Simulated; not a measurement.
**MgS, response to strain**

Start from MgS in the rock salt structure (space group Fm-3m, No. 225; a = 5.1820 Å). Axes: x, y, z lie along the cube axes.

Strains are applied to the cell and any free atomic positions relax; under biaxial strain the out-of-plane vector relaxes too; under stress the whole cell relaxes.

All numbers come from PBEsol, no spin-orbit coupling.

Notes on the quantities. energy relative to the base: free energy F.

| case | gap character | volume per atom | space group | electron mass | energy relative to the base |
|---|---|---|---|---|---|
| base | indirect, Γ → X | 17.39 Å³ | Fm-3m (No. 225) | 0.53 mₑ along k, 0.29 mₑ across (at X) | 0 meV/atom |
| biaxial strain −4.71 %, plane normal [001], relaxed out of plane | indirect, Γ → X | 16.22 Å³ | I4/mmm (No. 139) | 0.50 mₑ along k, 0.30 mₑ across (at X) | +50 meV/atom |
| isotropic strain +0.73 % | indirect, Γ → X | 17.78 Å³ | Fm-3m (No. 225) | 0.53 mₑ along k, 0.29 mₑ across (at X) | +2.0 meV/atom |
| uniaxial strain ε_zz = −4.01 % | indirect, Γ → M | 16.70 Å³ | I4/mmm (No. 139) | 0.49 mₑ along k, 0.31 mₑ across (at X) | +16 meV/atom |
| uniaxial stress, 3 GPa compression along z | indirect, Γ → M | (withheld) | I4/mmm (No. 139) | 0.50 mₑ along k, 0.30 mₑ across (at X) | (withheld) |
| uniaxial stress, 3 GPa tension along x | indirect, Γ → X | 17.66 Å³ | I4/mmm (No. 139) | 0.51 mₑ along k, 0.29 mₑ across (at X) | +4.4 meV/atom |

Q: Complete the table.

A: 
- uniaxial stress, 3 GPa compression along z, volume per atom: 17.20 Å³
- uniaxial stress, 3 GPa compression along z, energy relative to the base: +3.1 meV/atom

Masses are band curvatures over ±0.01 Å⁻¹ around the edge. Along k means along the line from Γ to the band edge. Stability under load was not tested beyond the relaxation. Labels in the gap column are those of the standard path for the cell's own space group. In the mass column, X is the cubic cell's label: its three X points split into M (along the tetragonal axis) and X (across it) in the tetragonal cells.
